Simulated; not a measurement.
```yaml
crystal:
  lattice:
    - [2.51589, 0.00000, 0.00000]
    - [-1.25794, 2.17882, 0.00000]
    - [0.00000, 0.00000, 18.72761]
  atoms:
    - { symbol: C, position: [0.00000, 0.00000, 0.00008] }
    - { symbol: C, position: [0.00000, 0.00000, 0.08378] }
    - { symbol: C, position: [0.66667, 0.33333, 0.11156] }
    - { symbol: C, position: [0.66667, 0.33333, 0.19400] }
    - { symbol: C, position: [0.33333, 0.66667, 0.22177] }
    - { symbol: C, position: [0.33333, 0.66667, 0.30547] }
    - { symbol: C, position: [0.66667, 0.33333, 0.33342] }
    - { symbol: C, position: [0.66667, 0.33333, 0.41712] }
    - { symbol: C, position: [0.33333, 0.66667, 0.44489] }
    - { symbol: C, position: [0.33333, 0.66667, 0.52733] }
    - { symbol: C, position: [0.00000, 0.00000, 0.55511] }
    - { symbol: C, position: [0.00000, 0.00000, 0.63880] }
    - { symbol: C, position: [0.33333, 0.66667, 0.66675] }
    - { symbol: C, position: [0.33333, 0.66667, 0.75045] }
    - { symbol: C, position: [0.00000, 0.00000, 0.77822] }
    - { symbol: C, position: [0.00000, 0.00000, 0.86066] }
    - { symbol: C, position: [0.66667, 0.33333, 0.88844] }
    - { symbol: C, position: [0.66667, 0.33333, 0.97214] }
```

Calculation: PBE (plane waves to 420 eV, PAW). Spin–orbit coupling is left out; PBE gaps are too small against experiment. Its k-point mesh 9×9×2, Fermi–Dirac width 0.01 eV.

Task: Which polytype is this, and how does it compare with the cubic form?

Result: C 9R (hch), stacking ACBCBABAC, hexagonality 67 %, space group R-3m (a stacking that need not occur in nature); +14.5 meV/atom against 3C, layer spacing over a = 0.8271 (ideal 0.8165).
